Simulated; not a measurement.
Consider the following.

```yaml
crystal:
  lattice:
    - [3.66186, 0.00000, 0.00000]
    - [0.00000, 3.66186, 0.00000]
    - [0.00000, 0.00000, 4.63294]
  atoms:
    - { symbol: Sn, position: [0.50000, 0.00000, 0.25777] }
    - { symbol: Sn, position: [0.00000, 0.50000, 0.74223] }
    - { symbol: O, position: [0.00000, 0.00000, 0.00000] }
    - { symbol: O, position: [0.50000, 0.50000, 0.00000] }
```

No spin polarisation.

All numbers come from PBEsol-D3(BJ) (plane waves to 420 eV, PAW, spin-orbit coupling left out). Γ-centred 12×12×10 mesh, Fermi–Dirac width 0.05 eV.

Problem. Predict the band gap and pressure.

Solution. The band gap is zero. The pressure (mean of the normal stresses, compression positive) is 4.0 GPa.

The cells carry an imposed strain or load. No phonon test of stability was made. The final runs are not spin-polarised. The cell was made from SnO in the litharge type structure (space group P4/nmm, No. 129; layered, stacked along the Cartesian z axis) by this change: biaxial strain −2.87 %, plane normal [001], relaxed out of plane.

The program is a quantum-chemistry and plane-wave code.
